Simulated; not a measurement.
Starting structure for F on the 1x1 (101) surface of tetragonal HfO2 (a metastable polymorph) (cut with top plane O), one in a 2x1 cell, started at the site 'bridge O-O (span 4.0 Å)'.

Host crystal: tetragonal HfO2, with a band gap (PBE, scalar-relativistic without spin-orbit coupling).

```
CELL_PARAMETERS angstrom
      7.20873     0.00000     0.00000
      0.00000     6.37980     0.00000
      0.00000     0.00000    27.00000
ATOMIC_POSITIONS crystal
  O  0.25000 0.49823 0.35994
  O  0.75000 0.49823 0.35994
  O  0.00000 0.06249 0.36635
  O  0.50000 0.06249 0.36635
  Hf 0.00000 0.67743 0.39515
  Hf 0.50000 0.67743 0.39515
  Hf 0.25000 0.20103 0.38953
  Hf 0.75000 0.20103 0.38953
  O  0.25000 0.82681 0.41413
  O  0.75000 0.82681 0.41413
  O  0.00000 0.39012 0.42622
  O  0.50000 0.39012 0.42622
  O  0.25000 0.16626 0.46739
  O  0.75000 0.16626 0.46739
  O  0.00000 0.72762 0.47620
  O  0.50000 0.72762 0.47620
  Hf 0.00000 0.35300 0.50309
  Hf 0.50000 0.35300 0.50309
  Hf 0.25000 0.87026 0.49690
  Hf 0.75000 0.87026 0.49690
  O  0.25000 0.49563 0.52380
  O  0.75000 0.49563 0.52380
  O  0.00000 0.05699 0.53261
  O  0.50000 0.05699 0.53261
  O  0.25000 0.83313 0.57378
  O  0.75000 0.83313 0.57378
  O  0.00000 0.39644 0.58587
  O  0.50000 0.39644 0.58587
  Hf 0.00000 0.02223 0.61047
  Hf 0.50000 0.02223 0.61047
  Hf 0.25000 0.54583 0.60485
  Hf 0.75000 0.54583 0.60485
  O  0.25000 0.16076 0.63365
  O  0.75000 0.16076 0.63365
  O  0.00000 0.72503 0.64006
  O  0.50000 0.72503 0.64006
  F  0.12500 0.44289 0.68302
```

These are PBE (plane waves to 420 eV, PAW) values and carry that method's errors.

Slab: 37 atoms, 7.6 Å thick at the start under the adsorbate (thin: gaps and levels are the slab's own); k 3x3x1, smearing 0.01 eV, dipole-corrected; 16 atoms held, the rest relaxed; no symmetry held; spin-polarised, no spin-orbit, no U, no dispersion correction. Held atoms (counted from 1): 1, 2, 3, 4, 5, 6, 7, 8, 9, 10, 11, 12, 13, 14, 15, 16.

**Question.** Which atoms move most when this structure relaxes, how far, and what energy is gained?

**Answer.** the energy falls by 1.46 eV; the adsorbate broke or entered a bond of the host. The run ends with a moment of 1.0 μB a cell. At the end it is bonded to Hf. In PBE it is, or lies within 0.03 eV of, the lowest of the starts that converged. Moves over a fifth of the largest (Å, atoms counted from 1):

```
atom     Δx     Δy     Δz
----  -----  -----  -----
F37    0.54   0.70   0.02
O35   -0.60   0.30   0.04
Hf31   0.12  -0.04   0.27
O25   -0.21  -0.07   0.13
Hf29   0.07   0.21  -0.07
O34   -0.02   0.21  -0.09
O21    0.02   0.09  -0.17
```

Path of the relaxation:

```csv
step,E − E_final (eV),largest force component (eV/Å)
1,1.465,2.212
3,0.638,1.753
4,0.403,0.477
6,0.079,0.325
7,0.035,0.261
9,0.010,0.132
11,0.003,0.096
15,0.000,0.017
```
